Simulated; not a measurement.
The reference is TaC in the rock salt structure (space group Fm-3m, No. 225; a = 4.4758 Å).

Computed with PBE, spin-orbit coupling left out.

One change was made to it. Results:

The density rises by 0.38 g/cm³, from 14.29 g/cm³ to 14.67 g/cm³; the shortest interatomic distance shrinks by 0.020 Å to 2.218 Å.

Task: Name the change that was made.
A. −1 GPa
B. 15 GPa
C. 9 GPa
D. 30 GPa
E. 22.5 GPa

Result: C, 9 GPa. For comparison, the density in the other runs: 30 GPa gives 15.46 g/cm³; 15 GPa gives 14.91 g/cm³; −1 GPa gives 14.25 g/cm³; 22.5 GPa gives 15.19 g/cm³.

Relaxations keep the symmetry of their start, so a distortion to a lower symmetry or another phase is not found. The cell may lie outside the range where this phase exists.
